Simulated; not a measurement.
Subject: the energy of one form of H3O over another. The value is E(A) − E(B), in meV per atom.

A: H3O (Pmn2₁), 8 atoms in the cell; this is a structure built by hand that this text hasn't matched to a measured one, k-point mesh 8×8×8 on the run's own vectors.
```yaml
crystal:
  lattice:
    - [3.69413, 0.00000, 0.00000]
    - [0.00000, 3.74754, 0.00000]
    - [0.00000, 0.00000, 6.13254]
  atoms:
    - { symbol: O, position: [0.00000, 0.81065, 0.00459] }
    - { symbol: H, position: [0.00000, 0.93470, 0.15963] }
    - { symbol: H, position: [0.23587, 0.88798, 0.91789] }
    - { symbol: H, position: [0.76413, 0.88798, 0.91789] }
    - { symbol: O, position: [0.50000, 0.18935, 0.50459] }
    - { symbol: H, position: [0.50000, 0.06530, 0.65963] }
    - { symbol: H, position: [0.73587, 0.11202, 0.41789] }
    - { symbol: H, position: [0.26413, 0.11202, 0.41789] }
```

B: H3O (Ama2), 8 atoms in the cell; this is a structure built by hand that this text hasn't matched to a measured one, k-point mesh 10×10×6 on the run's own vectors.
```xyz
8
Lattice="0.0000 2.8881 2.9115 0.0000 -2.8881 2.9115 4.0581 0.0000 0.0000" Properties=species:S:1:pos:R:3 pbc="T T T"
O      3.0436     1.1813     1.3028
H      3.0436     0.8057     2.3001
H      3.8430    -1.0544     4.0214
H      2.2442    -1.0544     4.0214
O      1.0145    -1.1813     1.3028
H      1.0145    -0.8057     2.3001
H      1.8139     1.0544     4.0214
H      0.2151     1.0544     4.0214
```

Computed with an electronic-structure code (plane waves, PAW), the program's default PAW set, cutoff 420 eV, 500 eV for r2SCAN. The structures are at rest with PBE+D3(BJ); other levels are single points on them. Neutral cells, run without spin polarisation, both metallic; each H3O unit has an odd number of electrons, and magnetic states, which could lie lower, weren't tried. Fermi-Dirac smearing of at most 0.05 eV in the solids, energies taken to zero width. The lattices are those relaxed with PBE+D3(BJ), so at other levels the solids can be strained, which adds to the spread. A dispersion term (D3(BJ), or D4 for r2SCAN) was computed beside these levels and is taken off wherever the name lacks it. No zero-point or thermal terms. Cells are local rest points, mostly with their start's symmetry.

**Question.** What is the computed value (PBE)?

**Answer.** 18 meV/atom for A less B, so H3O (Ama2) (B) lies lower.

**Question.** List the value at the remaining levels and say how far they part.

**Answer.** 
```
Functional  value (meV/atom)  less PBE
----------  ----------------  --------
r2SCAN                    32        14
r2SCAN+D4                 35        17
```

The levels span 17 meV/atom, from PBE (18) to r2SCAN+D4 (35).

The program is a first-principles code.
